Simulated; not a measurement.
```
CELL_PARAMETERS angstrom
     -5.81294     5.81468     5.81708
      5.81653    -5.82023     5.82622
      5.80937     5.81666    -5.82263
ATOMIC_POSITIONS crystal
  Ga 0.00594 0.26009 0.75645
  Ga 0.00780 0.50487 0.50305
  Ga 0.99846 0.74597 0.23970
  In 0.24398 0.98793 0.74299
  Ga 0.98761 0.99134 0.00519
  Ga 0.25077 0.25985 0.50158
  Ga 0.23588 0.49557 0.24576
  Ga 0.49750 0.74130 0.75126
  In 0.24348 0.74547 0.99565
  In 0.50366 0.99978 0.49501
  In 0.50686 0.25319 0.26349
  Ga 0.75393 0.51184 0.75239
  In 0.49275 0.50194 0.99011
  In 0.75142 0.74595 0.50235
  Ga 0.75407 0.00269 0.24556
  In 0.76474 0.25071 0.00894
  P  0.23808 0.49226 0.00385
  P  0.25199 0.73463 0.74051
  As 0.23885 0.00266 0.48355
  As 0.50313 0.24987 0.00137
  As 0.23401 0.24742 0.24787
  P  0.50021 0.49834 0.73499
  As 0.48527 0.73378 0.49787
  P  0.74391 0.98337 0.99654
  P  0.51220 0.99465 0.24307
  As 0.76303 0.26791 0.75322
  P  0.77109 0.50416 0.51692
  P  0.98864 0.74996 0.99810
  As 0.76029 0.75994 0.24828
  As 0.99845 0.01310 0.76850
  As 0.00200 0.25416 0.50165
  P  0.01002 0.51531 0.26424
```

The mixing enthalpy is taken against the end members in the zinc blende type, relaxed in the same cell and mesh, weighted by the products of the site fractions.

All values below come from PBE (plane waves to 420 eV, PAW). Scalar-relativistic, without spin–orbit coupling; PBE gaps are too small against experiment. Its k-point mesh 3×3×3, Fermi–Dirac width 0.01 eV.

**Question.** Give the composition and order of this alloy cell, and its volume, bond lengths, mixing enthalpy and gap.

**Answer.** A 32-atom cell of (Ga,In)(As,P) started in the zinc blende structure, site fractions Ga 0.562, In 0.438, As 0.500, P 0.500, short-range order -0.06 among the nearest mixed sites of the first mixed sublattice (0 is random, a negative value favours unlike neighbours), space group P1 at the end.
```
Property                                                                                                Value
----------------------------------------------------------  -------------------------------------------------
volume per atom                                                                                      24.60 Å³
Ga–P bonds (within 1.22 times the sum of covalent radii)         2.422 Å on average, from 2.391 to 2.464 (19)
As–Ga bonds (within 1.22 times the sum of covalent radii)        2.495 Å on average, from 2.462 to 2.537 (17)
As–In bonds (within 1.22 times the sum of covalent radii)        2.635 Å on average, from 2.608 to 2.680 (15)
In–P bonds (within 1.22 times the sum of covalent radii)         2.574 Å on average, from 2.552 to 2.590 (13)
mixing enthalpy per site of the first mixed sublattice                                                 48 meV
departure of the mean lattice parameter from Vegard's line  under 0.15 %, inside the noise of the relaxations
PBE gap over the mesh and listed points off it                                                        0.29 eV
```
